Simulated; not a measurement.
For LiGaO₂ (R-3m, No. 166, 4 atoms in the cell; start mp-8002; a measured phase of this formula has another space group), LDA (PAW) gives:

lattice constant a: 2.881 Å
c axis length: 14.174 Å

What does PBE-D3(BJ) (plane waves, PAW) give for the same quantities?


- lattice constant a: 2.921 Å (grows by 1.4 %)
- lattice parameter c: 14.377 Å (goes up by 1.4 %)

Changes are worked out from the printed values.

Unless a cell is named, each level is at its own relaxed cell (LDA 8.49, PBE-D3(BJ) 8.86 Å³/atom).

Caveats: the relaxation could not lower the start's symmetry, so the cell can be a saddle point above a distorted one (LDA, PBE-D3(BJ)). The program's density-functional and Hartree–Fock values are scalar-relativistic unless marked +SOC, with PAW data made under PBE.

A start named mp-… is a Materials Project structure, which need not be a measured phase.
